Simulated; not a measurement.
Worked example: self-consistent single point of Mg₃Au (P3m1, 8 atoms in the cell) in the unnamed code.

Method of the run: LDA (PW92), default PAW files made with PBE (plane waves; the unnamed code).

```yaml
crystal:
  lattice:
    - [4.64986, 0.00000, 0.00000]
    - [-2.32493, 4.02690, 0.00000]
    - [0.00000, 0.00000, 8.45142]
  atoms:
    - { symbol: Mg, position: [0.00000, 0.00000, 0.25592] }
    - { symbol: Mg, position: [0.00000, 0.00000, 0.75000] }
    - { symbol: Mg, position: [0.33333, 0.66667, 0.92263] }
    - { symbol: Mg, position: [0.66667, 0.33333, 0.07737] }
    - { symbol: Mg, position: [0.66667, 0.33333, 0.42263] }
    - { symbol: Mg, position: [0.33333, 0.66667, 0.57737] }
    - { symbol: Au, position: [0.33333, 0.66667, 0.25000] }
    - { symbol: Au, position: [0.66667, 0.33333, 0.75000] }
```

Reference input (self-consistent single point, DFT, LDA (PW92), plane waves, default PAW files made with PBE): basis.ecutwfc = 420 eV; kpoints.mp_grid.grid = 7 7 3; hamiltonian.xc = lda; hamiltonian.pseudopotentials = {kind: paw} (the program's default PAW files); scf.occupations.method = gaussian; scf.occupations.width = 0.1 eV. This run's input differs from it in these lines:

Unnamed-code input:
```diff
@@ -18,3 +18,3 @@
 kpoints:
-  mp_grid: { grid: [7, 7, 3] }
+  mp_grid: { grid: [8, 8, 4] }
 hamiltonian:
@@ -23,3 +23,3 @@
 scf:
-  occupations: { method: gaussian, width: 0.1 }
+  occupations: { method: tetrahedron }
 output:
```

Output (repeated stretches shortened):

```
SCF iter   1: F=—  HF=-37142.988405 eV  |F-HF|=—  |Δ(HF+E_count)|=         —  Δρ=6.54e-3  dr2=2.39e-2  ethr=1.77e-3  ⟨swp⟩=6.7  Hψ=7722  notcnv=0  defer=17
all-band conjugate gradients solve this SCF's bands
preconditioner: auto → Kerker (q_TF=auto, 2.519 Å⁻¹)
SCF iter   2: F=—  HF=-37142.965050 eV  |F-HF|=—  |Δ(HF+E_count)|=   2.34e-2  Δρ=2.68e-3  dr2=5.77e-3  ethr=2.44e-5  ⟨swp⟩=2.5  Hψ=4324  notcnv=0  defer=101
SCF iter   3: F=—  HF=-37142.963088 eV  |F-HF|=—  |Δ(HF+E_count)|=   1.96e-3  Δρ=7.49e-4  dr2=1.19e-3  ethr=5.89e-6  ⟨swp⟩=2.0  Hψ=3858  notcnv=0  defer=101
   [... lines left out ...]
SCF iter   7: F=—  HF=-37142.963052 eV  |F-HF|=—  |Δ(HF+E_count)|=   3.24e-6  Δρ=7.37e-6  dr2=1.56e-7  ethr=1.61e-9  ⟨swp⟩=2.4  Hψ=2819  notcnv=0  defer=101
SCF iter   8: F=-37142.963051 eV  HF=-37142.963051 eV  |F-HF|=4.69e-9  |Δ(HF+E_count)|=   1.20e-6  Δρ=2.16e-6  dr2=6.23e-9  ethr=1.02e-10  ⟨swp⟩=7.8  Hψ=8052  notcnv=0
the band table was not solved further: it holds the bands as the self-consistency loop left them (on a frozen-density pass, as that pass's own solve left …
SCF 1 converged in 8 iterations: F = -37142.963051 eV  dr2 = 6.23e-9
Stability not checked (fill_not_monotonic)
Free energy (F): -37142.963051 eV
Internal energy: -37142.962721 eV  (E = F + TS)
E sigma→0 (E₀):  -37142.963051 eV
Entropy (-TS):   -0.000330 eV (-0.041 meV/atom)
Fermi energy:    9.206948 eV
--- Forces (eV/Å), atoms counted from 1 ---
  atom   1  Mg     0.00000000    -0.00000000    -0.07273106
  atom   2  Mg    -0.00000000     0.00000000    -0.00643890
  atom   3  Mg     0.00000000    -0.00000000     0.03495671
  atom   4  Mg     0.00000000     0.00000000    -0.00325790
   [... lines left out ...]
  atom   8  Au     0.00000000    -0.00000000     0.01115176
--- Stress (GPa, compression-positive) ---
       -2.108835       0.000000       0.000000
       -0.000000      -2.108835       0.000000
        0.000000      -0.000000      -2.101455
  P = ⅓ Tr σ = -2.1064 GPa (-21.064 kbar)
  The stress holds the Pulay correction. Without it, at fixed plane waves, as pw.x and ABINIT print it: P = -2.1190 GPa
```

The run converged in 8 iterations. Against the reference run the free energy is nearly the same (within 1 meV/atom), the pressure stays near -2.11 GPa while the zz stress (positive for compression) goes from -1.73 to -2.10 GPa and the largest force stays at 0.073 eV/Å. Other forces do move: that on atom 3 goes from 0.018 to 0.035 eV/Å. Mesh and occupations changed together, so these shifts can't be put down to either alone. In a metal, forces and stress under the tetrahedron method also need not agree exactly with the slope of the energy; a smearing scheme is the safer choice for them.

The starting cell comes from a database of computed structures (which also holds hypothetical and non-ambient phases and stackings), without a prior relaxation at this level. Its lattice was rescaled by up to half a per cent. One atom was moved a little off its site on purpose. The unnamed code's pressure includes its estimate of the finite-basis (Pulay) stress.
